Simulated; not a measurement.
Pulling apart fcc Ag on a (110) plane

A periodic column of 9 atoms of fcc Ag on a (110) plane, 13.2 Å high with a cross-section of 12.17 Å², is opened rigidly by δ between two planes (Ag and Ag) that lie 1.47 Å apart in the crystal; no atom relaxes. E is the energy per area over the closed crystal. It reaches 1.78 J/m² at δ = 3.5 Å and 1.800 J/m² at 7 Å, which is taken as W, the work of separation into unrelaxed faces. Rose's binding relation, made for metals, has E = W·[1 - (1 + t)·exp(-t)] with t = δ/λ, so each row gives a t, and t should be a line through zero in δ. At large t a small error in W moves t much: 1 % in W is about 0.05 at t = 3. Level of theory: PBE (plane waves to 420 eV, PAW). All rows share a 14×10×4 k mesh and Fermi-Dirac smearing of 0.1 eV (energies taken to zero smearing), without spin polarisation or spin-orbit coupling.

| δ (Å) | t | E (J/m²) |
|---|---|---|
| 0.30 | 0.51 | 0.167 |
| 0.45 | 0.76 | 0.316 |
| 0.60 | 1.00 | 0.476 |
| 0.80 | 1.33 | 0.691 |
| 1.00 | 1.66 | 0.892 |
| 1.70 | ? | ? |

Problem. Fit t against δ with a straight line, and predict the withheld value at δ = 1.70.

Solution. With u = δ - 0.63, the rows have u = -0.33000, -0.18000, -0.03000, 0.17000, 0.37000. Means: u 0, t 1.052. About the means, the sum of products is 0.50520 and the sum of squares of u is 0.30800; the slope is their ratio. Least squares gives t = 1.052 + 1.640·u. Residuals (row less fit): -0.001, 0.003, -0.003, -0.001, 0.001; standard error 0.003 (degrees of freedom: 3). The slope gives λ = 0.61 Å, and the line's value at δ = 0 is 0.02, where the relation has zero. The relation's largest opening stress is W/(e·λ) = 1.800/(2.718 × 0.61) × 10 = 11 GPa; the steepest step between computed openings has 11 GPa. At the withheld row, u = 1.07000, so t = 1.052 + 1.640 × 1.07000 = 2.807. The calculation gives 2.87, 0.063 above the prediction (2.7 % of the range of t in the table). The row lies outside the fitted rows, so this is an extrapolation.

 Openings of 0.15, 1.3, 2.2 and 2.8 Å were run too and aren't shown. Only series are tabulated where E rises all the way to W of 0.6 J/m² or more and the shown t lie near a line through zero, so the table doesn't show how often the relation holds.

In energy, the predicted t means E = 1.800 × [1 - (1 + 2.81)·exp(-2.81)] = 1.39 J/m², against 1.41 J/m² from the run.

Each row is one calculation, so residuals can be the form's limits or numerical noise.
